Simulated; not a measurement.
The cell is made up: elements placed on another compound's structure type, so the phase may be hypothetical.

By PBEsol, the system below comes out a metal.

Here is the system:

```
CELL_PARAMETERS angstrom
      2.71471     0.00005     0.00000
      1.35731     2.35103     0.00000
      1.35734     0.78369     6.03759
ATOMIC_POSITIONS crystal
  Co 0.50000 0.50000 0.50000
  Rh 0.00000 0.00000 0.00000
  N  0.10636 0.10636 0.68093
  N  0.89364 0.89364 0.31907
```

Space group of this cell: R-3m. The cell was relaxed by PBE-D3(BJ); by PBEsol its mean pressure is -4.8 GPa.

Signs of the converged moments (0: under 0.4 μB), in the order of the atoms: 0 0 0 0.

The current flows along the normal of the first two printed cell vectors. No spin-orbit coupling; the value is a mean over 0.1 eV about the Fermi level. The run is spin-polarised; it started with a moment on Co and ended non-magnetic, and was not compared with other magnetic states.

Task: Compute, with PBEsol, the ballistic conductance per area.

Result: 1.2 × 10¹⁵ S/m² for both spins.
